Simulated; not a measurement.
Terminations of the (111) surface of germanium, measured from the surface 'H on every dangling bond'. Atoms come from or go to: C: graphite, Cl: ½ Cl2(g), F: ½ F2(g), Ge: germanium, H: ½ H2(g), P: black phosphorus, S: ⅛ S8(g), Si: silicon. ΔE is the energy of forming the row's surface from that one (negative: more stable at these reservoirs); the vacuum level's shift is aligned on the shared bottom. No zero-point or thermal terms. These are constructed structures in small cells; real faces may alloy, dewet or reconstruct in larger ones, and not all known structures of the face are among them. Slabs of eight atomic layers without the caps, Fermi-Dirac smearing of 0.025 eV. Bottom of the slabs: built like the top, H on every dangling bond, free. Relaxed from the named starts with such symmetry as they have, on meshes of like density; energies extrapolated to zero smearing; spin only where a row says so; no spin-orbit coupling, no U. Brackets mark spin-polarised runs, whose order is one that fits the cell. A dash marks a value that is undefined for that row (no clear gap, or no work function of a gapped slab) or was not read reliably on its mesh.

Level of theory: PBE (plane waves to 420 eV, PAW).

```json
[
 {"surface": "Si on the surface atoms and those under them, H on every dangling bond", "atoms added per 1x1": "-2 Ge, +2 Si", "ΔE per 1x1 (eV)": "0.00", "shift of the vacuum level (eV)": "-0.07", "work function (eV)": "–"},
 {"surface": "Si on all atoms bonded under the surface atoms, no caps [spin, 0.6 μB a cell]", "atoms added per 1x1": "-1 Ge, -1 H, +1 Si", "ΔE per 1x1 (eV)": "0.80", "shift of the vacuum level (eV)": "0.02", "work function (eV)": "4.39"},
 {"surface": "C on one of 1 atoms under the surface, Cl on every dangling bond (1 C–Ge bonds formed)", "atoms added per 1x1": "+1 C, +1 Cl, -1 Ge, -1 H", "ΔE per 1x1 (eV)": "1.59", "shift of the vacuum level (eV)": "1.92", "work function (eV)": "–"},
 {"surface": "Si on one of 1 atoms of the third shell, H on every dangling bond", "atoms added per 1x1": "-1 Ge, +1 Si", "ΔE per 1x1 (eV)": "[?]", "shift of the vacuum level (eV)": "-0.01", "work function (eV)": "–"},
 {"surface": "no caps [spin, 0.7 μB a cell]", "atoms added per 1x1": "-1 H", "ΔE per 1x1 (eV)": "[?]", "shift of the vacuum level (eV)": "0.07", "work function (eV)": "4.41"},
 {"surface": "P on one of 1 atoms under the surface, H on every dangling bond [spin start, no net moment]", "atoms added per 1x1": "-1 Ge, +1 P", "ΔE per 1x1 (eV)": "0.43", "shift of the vacuum level (eV)": "-0.09", "work function (eV)": "–"},
 {"surface": "SH on every dangling bond", "atoms added per 1x1": "+1 S", "ΔE per 1x1 (eV)": "[?]", "shift of the vacuum level (eV)": "0.70", "work function (eV)": "–"},
 {"surface": "H on every dangling bond", "atoms added per 1x1": "none", "ΔE per 1x1 (eV)": "0.00", "shift of the vacuum level (eV)": "0.00", "work function (eV)": "–"},
 {"surface": "Si on all surface atoms, H on every dangling bond", "atoms added per 1x1": "-1 Ge, +1 Si", "ΔE per 1x1 (eV)": "-0.06", "shift of the vacuum level (eV)": "-0.08", "work function (eV)": "–"},
 {"surface": "P on one of 1 atoms under the surface, no caps", "atoms added per 1x1": "-1 Ge, -1 H, +1 P", "ΔE per 1x1 (eV)": "0.15", "shift of the vacuum level (eV)": "0.19", "work function (eV)": "–"},
 {"surface": "F on every dangling bond", "atoms added per 1x1": "+1 F, -1 H", "ΔE per 1x1 (eV)": "-2.96", "shift of the vacuum level (eV)": "2.78", "work function (eV)": "–"},
 {"surface": "Si on the surface atoms and those under them, no caps [spin, 0.7 μB a cell]", "atoms added per 1x1": "-2 Ge, -1 H, +2 Si", "ΔE per 1x1 (eV)": "1.06", "shift of the vacuum level (eV)": "0.08", "work function (eV)": "4.41"}
]
```

**Question.** Some entries are withheld; supply them.

**Answer.** 
- Si on one of 1 atoms of the third shell, H on every dangling bond, ΔE per 1x1 (eV): 0.08
- no caps [spin, 0.7 μB a cell], ΔE per 1x1 (eV): 0.72
- SH on every dangling bond, ΔE per 1x1 (eV): -0.63
